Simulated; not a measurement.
Time series of an NVE run of composition Si15As, cell Si60As4, brought to this temperature after a much hotter stage, at a temperature that wasn't checked against the liquidus, so perhaps supercooled [in the run: it was liquid; density 2.68 g/cm³]. Level of theory: PBE (plane waves, PAW). Free energies are counted from the first row's. On the run's last frame a denser k-mesh moved the forces by 0.100 eV/Å rms, the static pressure by 0.06 GPa and the free energy by 3 meV/atom, which is about how far such values are converged.

| t (fs) | F − F0 (eV) | E_kin (eV) | P (GPa) |
|---|---|---|---|
| 0.0 | 0.000 | 16.245 | -0.44 |
| 108.0 | 2.170 | 14.079 | 0.67 |
| 216.0 | 4.780 | 11.474 | -0.33 |
| 324.0 | 2.520 | 13.731 | -1.03 |
| 432.0 | 3.417 | 12.832 | -0.40 |
| 540.0 | 3.616 | 12.630 | 0.91 |
| 648.0 | 0.415 | 15.827 | -1.15 |
| 756.0 | 1.845 | 14.397 | 1.26 |
| 864.0 | 2.545 | 13.698 | 1.45 |
| 972.0 | 0.944 | 15.293 | 0.31 |
| 1080.0 | 3.409 | 12.839 | -0.66 |
| 1188.0 | 3.315 | 12.932 | -0.82 |
| 1296.0 | 3.888 | 12.362 | -0.89 |
| 1404.0 | 3.502 | 12.750 | -0.13 |
| 1512.0 | 2.171 | 14.074 | 0.23 |
| 1620.0 | 3.891 | 12.356 | 0.23 |
| 1728.0 | 2.882 | 13.367 | 0.70 |
| 1836.0 | 2.346 | 13.904 | 0.79 |
| 1944.0 | 1.105 | 15.135 | 0.33 |
| 2052.0 | 1.570 | 14.674 | -0.29 |
| 2160.0 | 2.898 | 13.350 | 0.95 |
| 2268.0 | 4.315 | 11.937 | 0.07 |
| 2376.0 | 1.823 | 14.425 | -0.40 |
| 2484.0 | 0.839 | 15.404 | 0.49 |
| 2592.0 | 1.872 | 14.374 | -0.14 |
| 2700.0 | 2.074 | 14.170 | 1.92 |
| 2808.0 | 1.671 | 14.578 | 1.20 |
| 2916.0 | 3.549 | 12.701 | 1.03 |
| 3024.0 | 3.461 | 12.786 | -0.41 |
| 3132.0 | 2.994 | 13.255 | -0.66 |
| 3240.0 | 1.905 | 14.345 | 0.19 |
| 3348.0 | 1.294 | 14.954 | 1.41 |
| 3456.0 | 2.760 | 13.489 | -0.55 |
| 3564.0 | 2.201 | 14.053 | 0.92 |
| 3672.0 | 1.843 | 14.406 | 0.56 |
| 3780.0 | 2.556 | 13.688 | -0.97 |
| 3888.0 | 1.570 | 14.673 | 0.20 |
| 3996.0 | 1.688 | 14.554 | 0.58 |
| 4104.0 | 4.297 | 11.949 | 1.34 |
| 4212.0 | 3.621 | 12.626 | -0.78 |
| 4320.0 | 2.684 | 13.565 | -1.12 |
| 4428.0 | 2.969 | 13.280 | -1.42 |
| 4536.0 | 2.995 | 13.256 | -1.19 |
| 4644.0 | 3.420 | 12.830 | -0.03 |
| 4752.0 | 4.068 | 12.186 | 0.82 |
| 4860.0 | 2.080 | 14.162 | 1.12 |
| 4968.0 | 3.154 | 13.101 | -0.40 |
| 5076.0 | 2.255 | 13.994 | 0.15 |
| 5184.0 | 2.389 | 13.863 | -0.68 |
| 5292.0 | 3.924 | 12.324 | 0.60 |
| 5400.0 | 3.455 | 12.798 | -0.18 |
| 5508.0 | 2.808 | 13.444 | 0.19 |
| 5616.0 | 2.273 | 13.977 | -1.06 |
| 5724.0 | 3.038 | 13.213 | 0.61 |
| 5832.0 | 1.557 | 14.689 | 0.18 |
| 5940.0 | 2.602 | 13.648 | -1.08 |
| 6048.0 | 1.380 | 14.863 | 0.41 |
| 6156.0 | 0.619 | 15.624 | 0.10 |
| 6264.0 | 3.392 | 12.860 | 0.41 |
| 6372.0 | 3.728 | 12.524 | 0.68 |
| 6480.0 | 1.629 | 14.616 | 0.50 |
| 6588.0 | 1.955 | 14.289 | -0.25 |
| 6696.0 | 2.620 | 13.628 | 1.30 |
| 6804.0 | 2.623 | 13.623 | 1.11 |
| 6912.0 | 2.062 | 14.190 | -0.57 |
| 7020.0 | 2.891 | 13.353 | 1.37 |
| 7128.0 | 2.043 | 14.205 | 1.96 |
| 7236.0 | 2.955 | 13.293 | -0.24 |

Estimate the mean temperature and pressure of the run and judge its energy conservation.

With 3N − 3 = 189 degrees of freedom, T = 2⟨E_kin⟩/((3N − 3)k_B) = 1681 ± 6 K over all steps; mean pressure 0.16 ± 0.14 GPa; F + E_kin drifts by 0.00 meV/atom per ps, negligible against the kinetic energy.
